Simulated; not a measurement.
# How far to go with the k-point mesh: Ge (Imma, 2 atoms in the cell)

```
Ge
1.0
   -2.50838     2.66412     1.44413
    2.50838    -2.66412     1.44413
    2.50838     2.66412    -1.44413
Ge
2
Direct
  0.20325   0.95325   0.25000
  0.81406   0.06406   0.75000
```

Method: PBE (plane waves, PAW).

Base settings: basis.ecutwfc = 30.9 Ry; kpoints.mp_grid.grid = 13 13 13; hamiltonian.xc = pbe; hamiltonian.pseudopotentials = {kind: paw} (the program's default PAW files); scf.occupations.method = fermi_dirac; scf.occupations.width = 0.0073 Ry.

The second cell is the first with its lattice scaled by 0.98.

Only quantities that move along the ladder and can be compared are tabulated.

The starting cell comes from a database of computed structures (which also holds hypothetical and non-ambient phases and stackings), without a prior relaxation at this level. Its lattice was rescaled by up to half a per cent. One atom was moved a little off its site on purpose. The program's pressure includes its estimate of the finite-basis (Pulay) stress.

Steps (kpoints.mp_grid.grid): 2 2 2; 3 3 3; 4 4 4; 5 5 5; 6 6 6; 7 7 7; 8 8 8; 9 9 9; 10 10 10; 11 11 11; 12 12 12; 13 13 13; 14 14 14; 15 15 15; 17 17 17; 19 19 19; 23 23 23; 28 28 28; 31 31 31; 39 39 39.

Question: What is the coarsest kpoints.mp_grid.grid that holds the forces within 0.01 eV/Å of the last step, with all finer ones?

Answer: 9 9 9; the step before is off by 0.016 eV/Å.

Question: What is the coarsest kpoints.mp_grid.grid that holds the pressure within 0.05 GPa of the last step, with all finer ones?

Answer: 10 10 10; the step before is off by 0.10 GPa.

Question: What is the coarsest kpoints.mp_grid.grid that holds the energy of the compressed cell less the first within 2 meV/atom of the last step, with all finer ones?

Answer: 8 8 8; the step before is off by 2.9 meV/atom.

| kpoints.mp_grid.grid | free energy less the last step's (meV/atom) | energy of the compressed cell less the first (meV/atom) | pressure (GPa) | largest difference of a force vector from the last step's (eV/Å) |
|---|---|---|---|---|
| 2 2 2 | -186.43 | 51.07 | 4.22 | 0.759 |
| 3 3 3 | 95.20 | 2.29 | -1.86 | 0.134 |
| 4 4 4 | 53.97 | 14.81 | -0.03 | 0.113 |
| 5 5 5 | 18.73 | 22.55 | 0.90 | 0.029 |
| 6 6 6 | -3.42 | 21.09 | 0.66 | 0.008 |
| 7 7 7 | -15.93 | 13.71 | -0.21 | 0.019 |
| 8 8 8 | -2.21 | 15.86 | 0.01 | 0.016 |
| 9 9 9 | 4.99 | 17.23 | 0.22 | 0.004 |
| 10 10 10 | 2.78 | 16.67 | 0.13 | 0.009 |
| 11 11 11 | 0.78 | 16.97 | 0.17 | 0.003 |
| 12 12 12 | -1.50 | 16.67 | 0.13 | 0.007 |
| 13 13 13 | -1.28 | 16.37 | 0.09 | 0.008 |
| 14 14 14 | 0.09 | 16.31 | 0.09 | 0.003 |
| 15 15 15 | 0.17 | 16.49 | 0.10 | 0.002 |
| 17 17 17 | -0.20 | 16.70 | 0.13 | 0.003 |
| 19 19 19 | -0.25 | 16.52 | 0.11 | 0.002 |
| 23 23 23 | -0.04 | 16.65 | 0.13 | 0.001 |
| 28 28 28 | 0.00 | 16.65 | 0.13 | 0.000 |
| 31 31 31 | 0.01 | 16.57 | 0.12 | 0.000 |
| 39 39 39 | 0.00 | 16.61 | 0.12 | 0.000 |

The energy difference between the two cells stays within 1 meV/atom of the last step's from 8 8 8 on, the total only from 14 14 14 on: much of the error is common to both cells and cancels.

Keys are those of the program.
